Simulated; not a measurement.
Base system: LiTaO3 (space group R3c, No. 161; a = 5.137 Å, c = 13.801 Å (hexagonal axes)).

Calculations: Kohn–Sham DFT with the r2SCAN functional, run with PAW and 500 eV plane waves, spin-orbit coupling left out.

Before the change:

```
Property              Result
-------------------  -------
Lattice parameter a  5.137 Å
c/a ratio              2.687
```

Now apply this change: a negative pressure, −2 GPa.

Question: Estimate the effect on the lattice parameter a.

Answer: The lattice parameter a rises by 0.031 Å to 5.168 Å.

Question: Predict the new c/a ratio.

Answer: The c/a ratio decreases by 0.007 (2.687 → 2.680).

Load acts through the strain it causes; cell and atoms are relaxed under it. Whether these cells are dynamically stable was not tested.
